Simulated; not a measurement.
Start of a relaxation of Hf-slab on MoSe2 (a run towards one local minimum of the spacing) (MoSe2 trigonal-prismatic (1H); facing atoms over hollows or bridges; layers strained to one cell):

```xyz
7
Lattice="3.2823 0.0000 0.0000 -1.6411 2.8425 0.0000 0.0000 0.0000 31.7400" Properties=species:S:1:pos:R:3 pbc="T T T"
Se     1.6411     0.9475     9.0000
Mo     0.0000     1.8950    10.6700
Se     1.6411     0.9475    12.3400
Hf     0.0000     0.0000    15.2400
Hf     0.0000     1.8950    17.7400
Hf     0.0000     0.0000    20.2400
Hf     0.0000     1.8950    22.7400
```

All values below come from PBE+D3(BJ) (plane waves to 420 eV, PAW). No spin–orbit coupling; the runs are not spin-polarised. Its k-point mesh 15×15×1, Fermi–Dirac width 0.05 eV. A dipole correction is on.

Held fixed: the whole cell; x and y of atoms 6, 7 are held; free forces relaxed under 0.012 eV/Å.

What does it relax into, and how much energy is released?

The energy falls by 0.454 eV, and the end has space group P3m1, which the start had and the run cannot lower; the largest move of an atom within the cell is 0.543 Å (Se3).

```xyz
7
Lattice="3.2823 0.0000 0.0000 -1.6411 2.8425 0.0000 0.0000 0.0000 31.7400" Properties=species:S:1:pos:R:3 pbc="T T T"
Se     1.6411     0.9475     9.3732
Mo     0.0000     1.8950    11.0251
Se     1.6411     0.9475    12.8832
Hf     0.0000     0.0000    15.0458
Hf     0.0000     1.8950    17.3942
Hf     0.0000     0.0000    19.9682
Hf     0.0000     1.8950    22.2804
```
